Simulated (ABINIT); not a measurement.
# ABINIT run on VCu3S4 (P-43m, 8 atoms in the cell): self-consistent single point

Method: PBEsol, PAW (JTH v2.0 PBE PAW, files made for PBE) (plane waves; ABINIT).

The input file:

```
# VCu3S4, JTH v2.0 PBE PAW
pp_dirpath "./"
pseudos "V.GGA_PBE-JTH.xml, Cu.GGA_PBE-JTH.xml, S.GGA_PBE-JTH.xml"
acell 10.1476025221 10.1476025221 10.1476025221
rprim
         1.0000000000    0.0000000000    0.0000000000
         0.0000000000    1.0000000000    0.0000000000
         0.0000000000    0.0000000000    1.0000000000
natom 8
ntypat 3
znucl 23 29 16
typat 1 2 2 2 3 3 3 3
xcart
         0.0000000000    0.0000000000    0.0000000000
         0.0000000000    5.0738012611    0.0000000000
         5.0738012611    0.0000000000    0.0000000000
         0.0000000000    0.0000000000    5.0738012611
         7.7418089162    2.4057936059    7.7418089162
         2.4057936059    2.4057936059    2.4057936059
         2.4057936059    7.7418089162    7.7418089162
         7.7418089162    7.7418089162    2.4057936059
ecut 816 eV
pawecutdg 1633 eV
pawxcdev 0
ixc -116133
occopt 3
tsmear 0.05 eV
nband 59
kptopt 1
ngkpt 5 5 5
nshiftk 1
shiftk 0 0 0
nstep 60
toldfe 1.0e-09
prtwf 0
prtden 0
prtvol 1
enunit 1
```

Output (repeated stretches shortened):

```
 Symmetries : space group P-4 3 m (#215); Bravais cP (primitive cubic)

 -outvars: echo values of preprocessed input variables --------
            acell      1.0147602522E+01  1.0147602522E+01  1.0147602522E+01 Bohr
             ecut      2.99874495E+01 Hartree
           enunit           1
              ixc     -116133
         kptrlatt        5    0    0      0    5    0      0    0    5
          kptrlen      5.07380126E+01
            natom           8
            nband          59
            ngfft          54      54      54
          ngfftdg          72      72      72
             nkpt          10
            nstep          60
             nsym          24
           ntypat           3
           occopt           3
        pawecutdg      6.00116484E+01 Hartree
         pawxcdev           0
          spgroup         215
           toldfe      1.00000000E-09 Hartree
           tsmear      1.83746627E-03 Hartree
            typat      1  2  2  2  3  3  3  3
           useylm           1
             xred      0.0000000000E+00  0.0000000000E+00  0.0000000000E+00
                       0.0000000000E+00  5.0000000000E-01  0.0000000000E+00
                       5.0000000000E-01  0.0000000000E+00  0.0000000000E+00
                       0.0000000000E+00  0.0000000000E+00  5.0000000000E-01
                       7.6292000000E-01  2.3708000000E-01  7.6292000000E-01
                       2.3708000000E-01  2.3708000000E-01  2.3708000000E-01
                       2.3708000000E-01  7.6292000000E-01  7.6292000000E-01
                       7.6292000000E-01  7.6292000000E-01  2.3708000000E-01
            znucl       23.00000   29.00000   16.00000

== DATASET  1 ==================================================================

 Real(R)+Recip(G) space primitive vectors, cartesian coordinates (Bohr,Bohr^-1):
 R(1)= 10.1476025  0.0000000  0.0000000  G(1)=  0.0985454  0.0000000  0.0000000
 R(2)=  0.0000000 10.1476025  0.0000000  G(2)=  0.0000000  0.0985454  0.0000000
 R(3)=  0.0000000  0.0000000 10.1476025  G(3)=  0.0000000  0.0000000  0.0985454
 Unit cell volume ucvol=  1.0449376E+03 bohr^3
 Angles (23,13,12)=  9.00000000E+01  9.00000000E+01  9.00000000E+01 degrees

 Coarse grid specifications (used for wave-functions):

 getcut: wavevector=  0.0000  0.0000  0.0000  ngfft=  54  54  54
         ecut(hartree)=     29.987   => boxcut(ratio)=   2.15872

 Fine grid specifications (used for densities):

 getcut: wavevector=  0.0000  0.0000  0.0000  ngfft=  72  72  72
         ecut(hartree)=     60.012   => boxcut(ratio)=   2.03463

   1.38004992E+04                                ecore*ucvol(ha*bohr**3)

_setup2: Arith. and geom. avg. npw (full set) are    8198.888    8198.874

--- !BeginCycle
solver: {iscf: 17, nstep: 60, nline: 4, wfoptalg: 10, }
tolerances: {toldfe: 1.00E-09, }
...

     iter   Etot(hartree)      deltaE(h)  residm     nres2
 ETOT  1  -701.79355694820    -7.018E+02 5.841E+00 4.581E+02
 ETOT  2  -710.52482387500    -8.731E+00 3.396E-01 9.952E+02
 ETOT  3  -707.58134437126     2.943E+00 3.501E-01 2.775E+02
 ETOT  4  -707.34412526601     2.372E-01 1.699E-02 1.772E+02
 ETOT  5  -707.00604444994     3.381E-01 5.154E-02 3.459E+01
 ETOT  6  -706.96240192848     4.364E-02 2.519E-02 5.164E-01
   [... 15 lines left out ...]
 ETOT 22  -706.96684320281     1.072E-08 3.847E-04 1.641E-06
 ETOT 23  -706.96684320499    -2.172E-09 8.689E-05 1.697E-06
 ETOT 24  -706.96684320135     3.639E-09 2.624E-04 7.309E-08
 ETOT 25  -706.96684320134     5.684E-12 5.566E-05 3.999E-08
 ETOT 26  -706.96684320129     4.638E-11 1.692E-04 5.736E-09

 At SCF step   26, etot is converged :
  for the second time, diff in etot=  4.638E-11 < toldfe=  1.000E-09

 Cartesian components of stress tensor (hartree/bohr^3)
  sigma(1 1)=  5.07816605E-05  sigma(3 2)=  0.00000000E+00
  sigma(2 2)=  5.07816605E-05  sigma(3 1)=  0.00000000E+00
  sigma(3 3)=  5.07816605E-05  sigma(2 1)=  0.00000000E+00

 ----iterations are completed or convergence reached----

 reduced coordinates (array xred) for    8 atoms
       0.000000000000      0.000000000000      0.000000000000
       0.000000000000      0.500000000000      0.000000000000
       0.500000000000      0.000000000000      0.000000000000
       0.000000000000      0.000000000000      0.500000000000
       0.762920000004      0.237079999996      0.762920000004
       0.237079999996      0.237079999996      0.237079999996
       0.237079999996      0.762920000004      0.762920000004
       0.762920000004      0.762920000004      0.237079999996
 cartesian forces (eV/Angstrom) at end:
    1     -0.00000000000000    -0.00000000000000    -0.00000000000000
    2     -0.00000000000000    -0.00000000000000    -0.00000000000000
    3     -0.00000000000000    -0.00000000000000    -0.00000000000000
    4     -0.00000000000000    -0.00000000000000    -0.00000000000000
    5      0.01010334722021    -0.01010334722021     0.01010334722021
    6     -0.01010334722021    -0.01010334722021    -0.01010334722021
    7     -0.01010334722021     0.01010334722021     0.01010334722021
    8      0.01010334722021     0.01010334722021    -0.01010334722021
 frms,max,avg= 7.1441453E-03 1.0103347E-02   0.000E+00  0.000E+00  0.000E+00 e/A
 length scales= 10.147602522100 10.147602522100 10.147602522100 bohr
              =  5.369879976526  5.369879976526  5.369879976526 angstroms
 Fermi (or HOMO) energy (eV) =   4.72623   Average Vxc (eV)=  -9.63631
 Eigenvalues (   eV  ) for nkpt=  10  k points:
 kpt#   1, nband= 59, wtk=  0.00800, kpt=  0.0000  0.0000  0.0000 (reduced coord)
-107.79435 -107.79433 -107.79433  -65.38359  -65.38359  -65.38359  -65.29535  -65.29535
 -65.29535  -65.29524  -65.29524  -65.29524  -60.05667  -34.05938  -34.05938  -34.05938
  -9.66625   -8.39667   -8.39667   -8.39667   -1.75850   -1.75850   -0.95465   -0.16331
  -0.16331   -0.16331    0.47127    0.47127    0.47127    1.21812    1.21812    1.21812
   1.22564    1.22564    1.80648    1.80648    1.80648    1.94424    1.94424    1.98173
   2.69279    2.69279    2.69279    2.80249    3.63724    3.63724    3.63724    5.42286
   5.42286    6.09357    6.09357    6.09357    6.86450    9.24481    9.24481    9.24481
   9.67730    9.67730   10.59100
 prteigrs : prtvol=0 or 1, do not print more k-points.

--- !EnergyTerms
comment             : Components of total free energy in Hartree
kinetic             :  6.06785542750834E+01
hartree             :  2.68601327084907E+02
xc                  : -2.65691689451268E+01
Ewald energy        : -3.02793013345076E+02
psp_core            :  1.32070083994158E+01
local_psp           : -6.34372150075380E+02
spherical_terms     : -8.57194055898208E+01
internal            : -7.06966848195997E+02
'-kT*entropy'       : -7.10134131151832E-08
total_energy        : -7.06966848267010E+02
total_energy_eV     : -1.92375462844880E+04
...

-Cartesian components of stress tensor (GPa)         [Pressure= -1.4940E+00 GPa]
- sigma(1 1)=  1.49404778E+00  sigma(3 2)=  0.00000000E+00
- sigma(2 2)=  1.49404778E+00  sigma(3 1)=  0.00000000E+00
- sigma(3 3)=  1.49404778E+00  sigma(2 1)=  0.00000000E+00

 Calculation completed.
```

The run converged in 26 iterations.

The starting cell comes from a database of computed structures (which also holds hypothetical and non-ambient phases and stackings), without a prior relaxation at this level. The potentials were made for another functional than the one used.

Cost on one core of a shared machine: roughly 10 min.
